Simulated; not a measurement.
**A computed series for SiO2: response to strain**

Take SiO$_{2}$ in the rutile structure (space group P4_2/mnm, No. 136; a = 4.195 Å, c = 2.678 Å) as the base. Axes: x, y, z lie along a, b, c of the conventional cell.

Strains are applied to the cell and any free atomic positions relax.

All numbers come from Kohn–Sham DFT with the PBEsol functional, run with PAW and 420 eV plane waves, no spin-orbit coupling.

Candidates:
(a) uniaxial strain ε_xx = −3.00 %
(b) uniaxial strain ε_xx = −2.40 %
(c) uniaxial strain ε_xx = −0.60 %
(d) uniaxial strain ε_xx = −1.80 %
(e) uniaxial strain ε_xx = −1.20 %

Notes on the quantities. energy relative to the base: free energy F.

Q: Order them by energy relative to the base, highest first.

A: (a) uniaxial strain ε_xx = −3.00 % (+9.7 meV/atom), (b) uniaxial strain ε_xx = −2.40 % (+6.2 meV/atom), (d) uniaxial strain ε_xx = −1.80 % (+3.4 meV/atom), (e) uniaxial strain ε_xx = −1.20 % (+1.5 meV/atom), (c) uniaxial strain ε_xx = −0.60 % (+0.4 meV/atom)

Whether these cells are dynamically stable was not tested.
